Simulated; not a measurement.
A computed series for GaP: carrier doping

The reference is GaP in the zinc blende structure (space group F-43m, No. 216; a = 5.439 Å).

Carriers are added at fixed cell with a uniform background; the Fermi–Dirac width is that of 300 K.

Computed with PBEsol (PAW, no spin-orbit coupling), earlier PAW set.

Notes on the quantities. Fermi level from band edge: Fermi level relative to the doped band's edge (positive inside the band; to 0.05 eV).

| hole density (10^21 cm⁻³) | Fermi level from band edge (eV) |
|---|---|
| 0.5 | 0.15 |
| 1 | 0.25 |
| 3 | ? |
| 10 | 0.95 |

Question: Fit E_F = C n^s, fitted as a line in log–log form (a parabolic band gives s = 2/3) to the rows shown and predict the withheld row.

Answer: Least squares on the printed values gives C = 0.24 eV, s = 0.61 (largest residual 0.01 eV); this predicts 0.46 eV, and the run gives 0.50 eV, in agreement.

Carriers are added with a uniform compensating background; total energy and stress of such cells depend on the potential's zero and are not compared; many-body gap narrowing is missing at this level. No phonon test of stability was made.
